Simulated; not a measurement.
The parent structure is AlN in the zinc blende structure (space group F-43m, No. 216; a = 4.403 Å). Axes: x, y, z lie along the cube axes.

Structures relaxed with PBE/PAW, no SOC.

Base:

Simulated powder pattern, Cu Kα1, λ = 1.54056 Å (kinematic, ideal powder, no thermal factors, no anomalous dispersion; the 8 strongest lines at most, above 2 %, up to 2θ = 90°):

```
2θ (°)  I/Imax (%)    hkl
------  ----------  -----
35.28          100  (111)
40.96           11  (200)
59.31           50  (220)
70.93           33  (311)
74.60          3.5  (222)
88.81          7.3  (400)
```

After one change:

Simulated powder pattern, Cu Kα1, λ = 1.54056 Å (kinematic, ideal powder, no thermal factors, no anomalous dispersion; the 8 strongest lines at most, above 2 %, up to 2θ = 90°):

```tsv
2θ (°)	I/Imax (%)
34.80	100
35.77	97
40.98	14
58.04	18
59.33	65
60.65	15
70.08	23
71.86	21
```

Question: Which change produced these results?
A. tensor shear ε_xy = +1.43 %
B. tensor shear ε_xy = +1.14 %
C. tensor shear ε_xy = +2.00 %
D. tensor shear ε_xy = +0.57 %

Answer: C, tensor shear ε_xy = +2.00 %. Its volume per atom is 10.67 Å³ against 10.67 Å³, and its space group is Imm2 (No. 44).

The cells carry an imposed strain or load. Whether these cells are dynamically stable was not tested. This is not the structure that AlN has at room temperature and ambient pressure.
